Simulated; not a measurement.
The parent structure is BaZrO$_{3}$ in the cubic perovskite structure (space group Pm-3m, No. 221).

```
CELL_PARAMETERS angstrom
      4.22716     0.00000     0.00000
      0.00000     4.22716     0.00000
      0.00000     0.00000     4.22716
ATOMIC_POSITIONS crystal
  Ba 0.00000 0.00000 0.00000
  Zr 0.50000 0.50000 0.50000
  O  0.50000 0.00000 0.50000
  O  0.00000 0.50000 0.50000
  O  0.50000 0.50000 0.00000
```

Cartesian axes are those of the cell as printed.

The values are results of PBE (PAW, scalar-relativistic without spin-orbit coupling), not measurements.

Strains are applied to the cell and any free atomic positions relax.

One change was made to it. Results:

```json
[
 {"quantity": "pressure (mean of the normal stresses, compression positive)", "base": "0.01 GPa", "after": "0.08 GPa"},
 {"quantity": "energy relative to the base (free energy F)", "base": "0 meV/atom", "after": "+6.3 meV/atom"}
]
```

Question: Name the change that was made.
A) tensor shear ε_xy = +0.67 %
B) tensor shear ε_xy = +1.33 %
C) tensor shear ε_xy = +0.33 %
D) tensor shear ε_xy = +1.00 %
E) tensor shear ε_xy = +2.00 %

Answer: E, tensor shear ε_xy = +2.00 %. For comparison, the energy relative to the base in the other runs: tensor shear ε_xy = +1.33 % gives +2.8 meV/atom; tensor shear ε_xy = +1.00 % gives +1.6 meV/atom; tensor shear ε_xy = +0.33 % gives +0.2 meV/atom; tensor shear ε_xy = +0.67 % gives +0.7 meV/atom.

Stability against distortions was not tested.
